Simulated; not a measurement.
Take SiSe$_{2}$ (space group Ibam, No. 72; a = 6.2409 Å, b = 9.9986 Å, c = 5.8778 Å; made of chains) as the base. Axes: x, y, z lie along a, b, c of the conventional cell.

The values are results of r2SCAN, no spin-orbit coupling, not measurements.

Strains are applied to the cell and any free atomic positions relax; under biaxial strain the out-of-plane vector relaxes too.

One change was made to it. Results:

| quantity | base | after |
|---|---|---|
| energy relative to the base (free energy F) | 0 meV/atom | +0.4 meV/atom |
| pressure (mean of the normal stresses, compression positive) | 0.00 GPa | 0.12 GPa |

Q: Which change produced these results?
A. biaxial strain −4.58 %, plane normal [001], relaxed out of plane
B. strain tensor (xx, yy, zz, yz, xz, xy) = (+1.14, +0.56, +1.01, +0.93, +0.23, +0.10) %
C. biaxial strain −1.25 %, plane normal [001], relaxed out of plane

A: C, biaxial strain −1.25 %, plane normal [001], relaxed out of plane. For comparison, the pressure in the other runs: strain tensor (xx, yy, zz, yz, xz, xy) = (+1.14, +0.56, +1.01, +0.93, +0.23, +0.10) % gives -0.37 GPa; biaxial strain −4.58 %, plane normal [001], relaxed out of plane gives 0.6 GPa.

A biaxial case was relaxed in a doubled cell and then solved in the primitive one. No phonon test of stability was made. The final runs are not spin-polarised. No dispersion term is included, though the crystal is made of layers, chains or molecules, so its spacings can come out too wide.
